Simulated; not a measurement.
Start of a relaxation of Hf-slab on MoSe2 (a run towards one local minimum of the spacing) (MoSe2 trigonal-prismatic (1H); facing Hf atop Se, held by symmetry; layers strained to one cell):

```yaml
crystal:
  lattice:
    - [3.28228, 0.00000, 0.00000]
    - [-1.64114, 2.84254, 0.00000]
    - [0.00000, 0.00000, 31.74000]
  atoms:
    - { symbol: Se, position: [0.66667, 0.33333, 0.28355] }
    - { symbol: Mo, position: [0.33333, 0.66667, 0.33617] }
    - { symbol: Se, position: [0.66667, 0.33333, 0.38878] }
    - { symbol: Hf, position: [0.66667, 0.33333, 0.48015] }
    - { symbol: Hf, position: [0.00000, 0.00000, 0.55892] }
    - { symbol: Hf, position: [0.66667, 0.33333, 0.63768] }
    - { symbol: Hf, position: [0.00000, 0.00000, 0.71645] }
```

All values below come from PBE (plane waves to 420 eV, PAW). No spin–orbit coupling; the runs are not spin-polarised. Its k-point mesh 15×15×1, Fermi–Dirac width 0.05 eV. A dipole correction is on.

Without a dispersion term the force test is met over a range of spacings. Held fixed: the whole cell; x and y of atoms 6, 7 are held; free forces relaxed under 0.012 eV/Å.

What does it relax into, and how much energy is released?

The energy falls by 0.132 eV, and the end has space group P3m1, which the start had and the run cannot lower; the largest move of an atom within the cell is 0.151 Å (Hf7).

```yaml
crystal:
  lattice:
    - [3.28228, 0.00000, 0.00000]
    - [-1.64114, 2.84254, 0.00000]
    - [0.00000, 0.00000, 31.74000]
  atoms:
    - { symbol: Se, position: [0.66667, 0.33333, 0.28514] }
    - { symbol: Mo, position: [0.33333, 0.66667, 0.33802] }
    - { symbol: Se, position: [0.66667, 0.33333, 0.39216] }
    - { symbol: Hf, position: [0.66667, 0.33333, 0.48055] }
    - { symbol: Hf, position: [0.00000, 0.00000, 0.55586] }
    - { symbol: Hf, position: [0.66667, 0.33333, 0.63829] }
    - { symbol: Hf, position: [0.00000, 0.00000, 0.71168] }
```
